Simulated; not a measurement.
Here is the system:

```
TiO2
1.0
    4.57539     0.00000     0.00000
    0.00000     4.57539     0.00000
    0.00000     0.00000     2.93461
Ti O
2 4
Direct
  0.00000   0.00000   0.00000
  0.50000   0.50000   0.50000
  0.30463   0.30463   0.00000
  0.80463   0.19537   0.50000
  0.19537   0.80463   0.50000
  0.69537   0.69537   0.00000
```

No spin polarisation.

All numbers come from an electronic-structure code, LDA, PAW, cutoff 420 eV, no SOC. Settings: 7×7×11 k-points, 0.05 eV Fermi–Dirac smearing.

Predict the valence-band top at Γ, gap character, band gap and space group.


* **Valence-band top at Γ (three highest levels, from the VBM)**: 0.00, -0.45, -0.45 eV
* **Gap character**: direct at Γ
* **Band gap**: 1.84 eV
* **Space group**: P4_2/mnm (No. 136)

The cells carry an imposed strain or load. Stability against distortions was not tested. All final runs are without spin polarisation. The cell was made from TiO2 in the rutile structure (space group P4_2/mnm, No. 136) by this change: isotropic strain +0.60 %.
